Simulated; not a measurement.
Consider AlP in the zinc blende structure (space group F-43m, No. 216).

```xyz
2
Lattice="0.0000 2.7393 2.7393 2.7393 0.0000 2.7393 2.7393 2.7393 0.0000" Properties=species:S:1:pos:R:3 pbc="T T T"
P      1.3697     1.3697     1.3697
Al     0.0000     0.0000     0.0000
```

Cartesian axes are those of the cell as printed.

Computed with r2SCAN (PAW, no SOC).

Free-standing slabs (2 atom(s) a layer) normal to [110] with 15 Å of vacuum; in-plane cell held at bulk.

One change was made to it. Results:

The shortest interatomic distance shrinks by 0.057 Å, from 2.372 Å to 2.315 Å; the band gap falls by 1.22 eV to 0.71 eV; the gap character amounts to indirect, Z → X.

Q: What was done to the base?
(A) 2 layers
(B) 3 layers
(C) 1 layer
(D) 5 layers

A: B, 3 layers. For comparison, the gap character in the other runs: 1 layer gives direct at U; 2 layers gives indirect, Z–U (30 % along) → X; 5 layers gives indirect, Γ → X.

Stability against distortions was not tested. Labels are those of the standard path for the cell's own space group.
